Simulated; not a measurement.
The slab is beta-cristobalite SiO2(111) with single silanols, 2x2 cell, lowest Si atoms H-capped and held; cell 10.3 x 10.3 Å at 60°; in-plane lattice constant set by hand; about 7 Å thick over the host's atoms, 24 atoms held. Computed with PBE-D3(BJ) (plane waves to 420 eV, PAW). Sampling: 1x1x1 k points. The slab states were run without spin polarisation. Results hold for this slab, coverage and mesh. No zero-point or entropy terms are included. Each state was relaxed from one prepared geometry.

One H2O a cell is brought to the surface left by an earlier step (the surface fragment of SiCl4 exchanges a second ligand with a neighbouring O-H group), after HCl has left. Relaxed result near the molecule:

```
atom    x (Å)   y (Å)   z (Å)
------  -----  ------  ------
Si(0)   4.689   8.216   7.523
Si(8)   4.699  -0.243   7.693
Si(12)  6.947   4.328   7.603
O(21)   3.297   0.562   7.438
O(29)   5.374   4.446   7.187
O(34)   5.995   0.486   7.035
O(36)   7.379   2.744   7.490
O(48)   5.423   7.691   8.919
O(50)   6.944   5.259   8.990
O(52)   2.326   3.914   9.046
H(53)   2.521   4.753   9.493
O(54)   4.985  -0.308   9.308
H(55)   9.450   8.204   9.837
Si(a0)  6.122   6.457   9.745
Cl(a2)  7.506   7.349  10.984
Cl(a3)  4.647   5.661  10.920
O(d0)   5.104   2.630   9.692
H(d1)   4.175   2.869   9.524
H(d2)   5.096   1.659   9.782
```

Question: What is the adsorption energy against the free H2O and the slab before, and how much of it is dispersion?

Answer: -0.41 eV (negative: bound); the D3 term gives -0.18 eV of it. Its closest contacts to the rest of the cell: H(d2)...O(54) 2.03 Å, H(d1)...O(52) 2.18 Å, H(d1)...H(53) 2.51 Å.

The cristobalite slab is an idealised model of a hydroxylated silica surface, not a relaxed bulk phase.
